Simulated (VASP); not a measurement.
**Hf: transverse stress against strain**

Hf (hcp, P6_3/mmc, 22.443 Å³/atom and stress up to 0.08 GPa in the relaxed cell, c along z) under a strain ε along a direction in the basal plane (axis x), the other axes held. PBE in VASP (plane waves, PAW), 480 eV, 18×18×10 Γ-centred mesh, Methfessel-Paxton smearing 0.10 eV; ions are relaxed, or left where forces stay under 0.02 eV/Å, within the symmetry of each cell. Stress is positive for a compressed cell.

Here s stands for strain and y for stress zz.

```csv
strain (%),stress zz (GPa)
-3.00,?
-1.50,0.94
-1.00,0.60
-0.50,0.26
0.00,-0.08
0.50,-0.42
1.00,-0.75
1.50,-1.09
```

Fit y against s with a straight line, and predict the withheld value at s = -3.00.

Means: s 0, y -0.077. About the means, the sum of products is -4.7350 and the sum of squares of s is 7.0000; the slope is their ratio. Least squares gives y = -0.077 - 0.6764·s. Residuals (row less fit): 0.002, 0.001, -0.001, -0.003, -0.005, 0.003, 0.002; standard error 0.003 (degrees of freedom: 5). The slope gives the elastic constant C13 = about 68 GPa. At the withheld row, y = -0.077 - 0.6764 × (-3.0) = 1.952 GPa. The calculation gives 1.99 GPa, 0.038 GPa above the prediction (1.2 % of the range of y in the table). The row lies outside the fitted rows, so this is an extrapolation. The scatter of the fitted rows lies at the last printed digit.

A polynomial of degree 2 through the 12 other runs of the series gives 1.98 there. In a metal these values are sensitive to mesh and smearing; energies are taken to zero smearing, stresses follow the free energy. Rows are the converged runs of the series near zero and its far end, less any whose ions stayed unrelaxed beside relaxed ones; series whose fitted rows scatter by over a few per cent of the range, as at a crossing or softening among them, aren't shown in this form. Most that stay on the fit to the last digits aren't either.
